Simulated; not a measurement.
```
CELL_PARAMETERS angstrom
      4.05122     0.00000     0.00000
      0.00000     5.72716     0.00000
      0.00000     0.00000    22.31260
ATOMIC_POSITIONS crystal
  Al 0.00000 0.98801 0.00114
  As 0.50000 0.23056 0.00243
  Al 0.50000 0.48672 0.09128
  As 0.00000 0.73302 0.09128
  Al 0.00000 0.98801 0.18142
  As 0.50000 0.23056 0.18013
  In 0.50000 0.48930 0.27853
  As 0.00000 0.77217 0.27700
  In 0.00000 0.99161 0.38182
  As 0.50000 0.27176 0.38302
  In 0.50000 0.49265 0.48711
  As 0.00000 0.77234 0.48661
  In 0.00000 0.99200 0.59128
  As 0.50000 0.27148 0.59128
  In 0.50000 0.49265 0.69545
  As 0.00000 0.77234 0.69595
  In 0.00000 0.99161 0.80074
  As 0.50000 0.27176 0.79954
  In 0.50000 0.48930 0.90403
  As 0.00000 0.77217 0.90556
```

Levels used, each named beside its values: PBE (plane waves to 420 eV, PAW); HSE06 (plane waves to 420 eV, PAW). Geometries and values that name no level are of the first. Spin–orbit coupling is left out; PBE gaps are too small against experiment. Its k-point mesh 8×6×2, Fermi–Dirac width 0.01 eV. HSE06 ran on meshes of its own (4×3×1); its edges and gaps are taken over the mesh and over extra points off it, mostly where PBE has its edges.

### Question
This cell holds two materials in layers. Name them, and give its gap.

### Answer
A (110) superlattice of 3 layers of AlAs and 7 of InAs (both in the zinc blende type), in-plane lattice that of AlAs; the cell holds Al3As10In7.
- strain of bulk InAs held on this lattice, in plane and along the normal: -7.40 and -7.43 %, then +6.64 %
- PBE gap of the superlattice over the mesh and listed points off it: under 0.05 eV, a closing that PBE's small gaps can cause
- HSE06 gap of the superlattice over the mesh and listed points off it: 0.46 eV
